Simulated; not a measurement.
# 1T (CdI2-type) MgBr₂

Method: PBEsol (PAW).

Numerical settings: plane-wave cutoff 500 eV, 12×12×6 k mesh (along the axes of the cell as run), gaussian smearing 0.02 eV, scalar-relativistic PAW data made under PBE.

Cell (relaxed at this level):

```yaml
crystal:
  lattice:
    - [1.90921, -3.30686, 0.00000]
    - [1.90921, 3.30686, 0.00000]
    - [0.00000, 0.00000, 6.59443]
  atoms:
    - { symbol: Mg, position: [0.00000, 0.00000, 0.00000] }
    - { symbol: Br, position: [0.33333, 0.66667, 0.22796] }
    - { symbol: Br, position: [0.66667, 0.33333, 0.77204] }
```

```yaml
equilibrium_volume_per_atom: 27.76 Å³/atom
lattice_parameter_a: 3.818 Å
c axis length: 6.594 Å
```

Note: the cell comes from a level without a dispersion term, which matters for the spacing of layers, chains or molecules; the volume lies 6 % above that of the published cell; the cell has widely spaced layers and the level no dispersion term, so their spacing and the moduli can rest on weak binding.

The computed numbers hold no vibrational or temperature effects.
